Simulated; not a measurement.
A structure of rutile IrO2 (0 0 1) on antifluorite Mg2Si (0 0 1) (film strained to the substrate, started from cuts of the bulks and a machine-learned relaxation; slabs Mg12Si5 and Ir6O12, which can lie off the formulas) off equilibrium:

```yaml
crystal:
  lattice:
    - [4.49948, 0.00000, -0.06419]
    - [0.00000, 4.49948, 0.05958]
    - [0.33842, -0.69437, 26.52744]
  atoms:
    - { symbol: Mg, position: [0.37568, 0.94929, 0.13594] }
    - { symbol: Mg, position: [0.86791, 0.46401, 0.13524] }
    - { symbol: Mg, position: [0.85463, 0.40849, 0.01840] }
    - { symbol: Mg, position: [0.34564, 0.92051, 0.01930] }
    - { symbol: Mg, position: [0.38717, 0.00883, 0.37615] }
    - { symbol: Mg, position: [0.89555, 0.49160, 0.37512] }
    - { symbol: Mg, position: [0.89773, 0.50022, 0.25469] }
    - { symbol: Mg, position: [0.39494, 0.00593, 0.25542] }
    - { symbol: Mg, position: [0.35781, 0.90445, 0.61862] }
    - { symbol: Mg, position: [0.85576, 0.39731, 0.61703] }
    - { symbol: Mg, position: [0.85902, 0.46367, 0.49508] }
    - { symbol: Mg, position: [0.36925, 0.93985, 0.49583] }
    - { symbol: Si, position: [0.88434, 0.98119, 0.19586] }
    - { symbol: Si, position: [0.36218, 0.43493, 0.07453] }
    - { symbol: Si, position: [0.87709, 0.97505, 0.43361] }
    - { symbol: Si, position: [0.39444, 0.50304, 0.31485] }
    - { symbol: Si, position: [0.35681, 0.43374, 0.55083] }
    - { symbol: Ir, position: [0.35232, 0.39753, 0.72715] }
    - { symbol: Ir, position: [0.85271, 0.89777, 0.67068] }
    - { symbol: O, position: [0.65051, 0.07717, 0.73166] }
    - { symbol: O, position: [0.16002, 0.20978, 0.66435] }
    - { symbol: O, position: [0.54738, 0.58426, 0.66533] }
    - { symbol: O, position: [0.05176, 0.71580, 0.73155] }
    - { symbol: Ir, position: [0.34970, 0.40285, 0.84924] }
    - { symbol: Ir, position: [0.85102, 0.89967, 0.79065] }
    - { symbol: O, position: [0.65320, 0.08281, 0.85157] }
    - { symbol: O, position: [0.15514, 0.21944, 0.78776] }
    - { symbol: O, position: [0.54697, 0.57925, 0.78828] }
    - { symbol: O, position: [0.04541, 0.72236, 0.85171] }
    - { symbol: Ir, position: [0.34973, 0.41449, 0.97054] }
    - { symbol: Ir, position: [0.84899, 0.90739, 0.91246] }
    - { symbol: O, position: [0.65815, 0.09747, 0.97463] }
    - { symbol: O, position: [0.15111, 0.22485, 0.90814] }
    - { symbol: O, position: [0.54817, 0.58883, 0.90819] }
    - { symbol: O, position: [0.03753, 0.72752, 0.97494] }
```

Method: PBE (plane waves to 420 eV, PAW). No spin–orbit coupling; the runs are not spin-polarised. Its k-point mesh 7×7×1, Fermi–Dirac width 0.05 eV.

Q: What forces act on the atoms (eV/Å, in the order given), and what is the pressure?

A: 
| atom | Fx | Fy | Fz |
|---|---|---|---|
| Mg1 | 0.028 | 0.069 | 0.096 |
| Mg2 | 0.035 | -0.009 | 0.110 |
| Mg3 | -0.055 | 0.109 | -0.314 |
| Mg4 | 0.051 | 0.051 | -0.363 |
| Mg5 | -0.042 | -0.173 | -0.067 |
| Mg6 | -0.095 | -0.077 | -0.041 |
| Mg7 | -0.053 | -0.111 | 0.200 |
| Mg8 | -0.075 | -0.124 | 0.151 |
| Mg9 | 0.106 | -0.025 | -0.545 |
| Mg10 | -0.072 | -0.002 | -0.455 |
| Mg11 | 0.064 | -0.057 | -0.041 |
| Mg12 | -0.048 | 0.024 | -0.107 |
| Si13 | 0.000 | -0.005 | -0.272 |
| Si14 | -0.033 | -0.038 | -0.415 |
| Si15 | 0.038 | 0.091 | 0.058 |
| Si16 | -0.023 | -0.026 | -0.119 |
| Si17 | 0.009 | 0.145 | -0.137 |
| Ir18 | 0.075 | 0.190 | -0.346 |
| Ir19 | 0.095 | 0.152 | -1.039 |
| O20 | -0.742 | 0.889 | 0.015 |
| O21 | -0.095 | -0.008 | 0.875 |
| O22 | -0.101 | -0.083 | 0.899 |
| O23 | 0.814 | -0.974 | 0.101 |
| Ir24 | 0.049 | 0.043 | -0.607 |
| Ir25 | 0.006 | -0.043 | 0.334 |
| O26 | -0.185 | 0.369 | -0.807 |
| O27 | -0.314 | -0.432 | 0.978 |
| O28 | 0.296 | 0.375 | 0.912 |
| O29 | 0.200 | -0.285 | -0.843 |
| Ir30 | -0.018 | -0.170 | 2.622 |
| Ir31 | -0.052 | -0.035 | -0.137 |
| O32 | 0.245 | -0.254 | -0.523 |
| O33 | -0.352 | -0.490 | 0.261 |
| O34 | 0.494 | 0.657 | 0.104 |
| O35 | -0.248 | 0.256 | -0.537 |

Pressure: 3.89 GPa.
